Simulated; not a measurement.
## MoSi2 with two functionals, uniaxial strain ε_yy = +0.90 %

Base system: MoSi₂ (space group I4/mmm, No. 139; a = 3.217 Å, c = 7.875 Å; relaxed with 0.1 eV smearing). Axes: x, y, z lie along a, b, c of the conventional cell.

(Cell as relaxed with PBE.)

Levels (PAW, earlier PAW set): PBE (420 eV, no spin-orbit coupling); PBEsol (420 eV, scalar-relativistic without spin-orbit coupling).

Each level relaxes its own structure.

| base | PBE | PBEsol |
|---|---|---|
| volume per atom | 13.58 Å³ | 13.27 Å³ |
| lattice parameter a | 3.217 Å | 3.190 Å |
| band gap | zero | zero |

One thing is altered: uniaxial strain ε_yy = +0.90 %, all other strain components held at zero; the atoms relax in the strained cell.

```json
[
 {"quantity": "shortest interatomic distance", "PBE": "2.596 Å", "PBEsol": "…"},
 {"quantity": "pressure (mean of the normal stresses, compression positive)", "PBE": "-1.7 GPa", "PBEsol": "…"},
 {"quantity": "energy relative to the base (free energy F)", "PBE": "+1.3 meV/atom", "PBEsol": "…"},
 {"quantity": "band gap", "PBE": "zero", "PBEsol": "…"}
]
```

Q: Predict the PBEsol column.

A: 
- shortest interatomic distance, PBEsol: 2.579 Å
- pressure (mean of the normal stresses, compression positive), PBEsol: -1.9 GPa
- energy relative to the base (free energy F), PBEsol: +1.4 meV/atom
- band gap, PBEsol: zero

PBE's shortest interatomic distance lies 0.017 Å above PBEsol's (0.6 %); the two agree on the band gap. Neither level is exact; PBEsol is the comparison here, not a measurement.

Stability against distortions was not tested. All final runs are without spin polarisation.
